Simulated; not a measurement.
## How far PBE and r2SCAN part for BeO, O vacancy

Base system: a 16-atom supercell of BeO in the wurtzite structure (space group P6_3mc, No. 186; a = 2.7118 Å, c = 4.4046 Å) at its relaxed geometry.

(Cell as relaxed with PBE.)

Levels (PAW): PBE (420 eV, no SOC); r2SCAN (500 eV, no SOC).

Each level relaxes its own structure.

The change: a neutral O vacancy, atoms relaxed at fixed cell, starting from a slightly rattled geometry.

| quantity | PBE | r2SCAN |
|---|---|---|
| largest displacement of a host atom from its site in the perfect cell | 0.03 Å | 0.03 Å |
| pressure | -3.3 GPa | -3.2 GPa |

The two agree on the largest displacement of a host atom from its site in the perfect cell. Neither level is exact; r2SCAN is the comparison here, not a measurement.

The cell is small, so the values are those of an ordered compound at a high defect concentration; dilute-limit values will differ. Starting moments died away, wholly or in part, for the O vacancy. This is expected: BeO is non-magnetic, and the two electrons left in a neutral O vacancy pair up in the ground state.
